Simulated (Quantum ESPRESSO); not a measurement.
# Sensitivity of a calculation on SrMg (Fm-3m, 2 atoms in the cell) to its settings

```
SrMg
1.0
    0.00000     3.49952     3.49952
    3.49952     0.00000     3.49952
    3.49952     3.49952     0.00000
Sr Mg
1 1
Direct
  0.50000   0.50000   0.50000
  0.00000   0.00000   0.00000
```

Base run A: PBEsol, GBRV 1.5 ultrasoft (PBESOL) pseudopotentials run with Quantum ESPRESSO, self-consistent single point.

Its settings: ecutwfc = 40 Ry; ecutrho = 200 Ry; occupations = smearing; smearing = fd; degauss = 0.0073499 Ry; potentials = {Sr: sr_pbesol_v1.uspp.F.UPF, Mg: mg_pbesol_v1.4.uspp.F.UPF}; K_POINTS = automatic 11 11 11 1 1 1; conv_thr = 1e-09 Ry.

The starting cell comes from a database of computed structures (which also holds hypothetical and non-ambient phases and stackings), without a prior relaxation at this level.

ΔF is the free energy per atom less that of run A. 

```json
[
 {"run": "A", "change": "base", "ΔF (meV/atom)": "0.00", "pressure (GPa)": "-0.54", "k-points": "146"},
 {"run": "B", "change": "K_POINTS: automatic 11 11 11 1 1 1 → automatic 8 8 8 0 0 0", "ΔF (meV/atom)": "-0.76", "pressure (GPa)": "-0.53", "k-points": "29"},
 {"run": "C", "change": "lattice scaled by 0.97", "ΔF (meV/atom)": "4.5", "pressure (GPa)": "1.01", "k-points": "146"},
 {"run": "D", "change": "nbnd: default → 18", "ΔF (meV/atom)": "0.00", "pressure (GPa)": "-0.54", "k-points": "146"},
 {"run": "E", "change": "conv_thr: 1e-09 Ry → 7.3e-07 Ry", "ΔF (meV/atom)": "0.00", "pressure (GPa)": "-0.56", "k-points": "146"},
 {"run": "F", "change": "ecutwfc: 40 Ry → 28 Ry; ecutrho: 200 Ry → 140 Ry", "ΔF (meV/atom)": "159.9", "pressure (GPa)": "-5.23", "k-points": "146"},
 {"run": "G", "change": "diago_david_ndim: default → 3", "ΔF (meV/atom)": "0.00", "pressure (GPa)": "-0.54", "k-points": "146"},
 {"run": "H", "change": "mixing_beta: default → 0.8", "ΔF (meV/atom)": "0.00", "pressure (GPa)": "-0.54", "k-points": "146"}
]
```

Run F against A: The free energy rises by 160 meV/atom and the pressure goes from -0.54 to -5.23 GPa.

Run E against A: The free energy stays essentially unchanged (within 1 meV/atom) and the pressure moves little (-0.54 to -0.56 GPa).
